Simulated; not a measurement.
A hypothetical phase is included: elements placed on a structure type, which no database files for this compound.

By PBEsol, the system below comes out a metal.

Number of open channels of one spin (non-magnetic: a ferromagnetic start lost its moment, so both spins are alike; antiferromagnetic order was not tried) at the Fermi level over the two-dimensional zone of Cr (Pm-3m, simple cubic, 1 atom a cell, 12.5 Å³ an atom, -3 GPa at this level), current along the normal of (001), in fractions of the in-plane reciprocal vectors; no spin-orbit coupling.

Computed with PBEsol (plane waves, PAW).

```
|7777777777552279722222227972255777777777|
|7777777777552279222222222972255777777777|
|7777777777552279222222222972255777777777|
|7777777777552255222222222552255777777777|
|7777777220002205222222222502200022777777|
|7777777000002220222222222022200000777777|
|5555555500222222200000002222222005555555|
|2222222222222222200000002222222222222222|
|7999955550222222000000000222222055559999|
|7722222222022220000000000022220222222227|
|2222222222000000000000000000000222222222|
|2222222222000000000000000000000222222222|
|2222222222000000000000000000000222222222|
|2222222222000000000000000000000222222222|
|7999955550222222000000000222222055559999|
|7777795002222222200000002222222200597777|
|2222222722222222200000002222222227222222|
|5555555500022222000000000222220005555555|
|7777777220002205222222222502200022777777|
|7777777720557205222222222502755027777777|
|7777777777552295222222222592255777777777|
|7777777777552279222222222972255777777777|
|7777777777552279222222222972255777777777|
|7777777777552277722222227772255777777777|
```
Scale: ten equal steps from 0 (start of '0') to 4 (end of '9'), in the order '0123456789'; x runs from -0.500 to 0.475, y from -0.500 (bottom) to 0.475 (top).

Q: The cell's area is 5.37 Å². Estimate the mean number of channels and the conductance per area of one spin.

A: Mean 1.45 channels, 22 % of the zone closed; G/A = 3.874 × 10⁻⁵ S × 1.45 / 5.37 Å² = 1.0 × 10¹⁵ S/m².
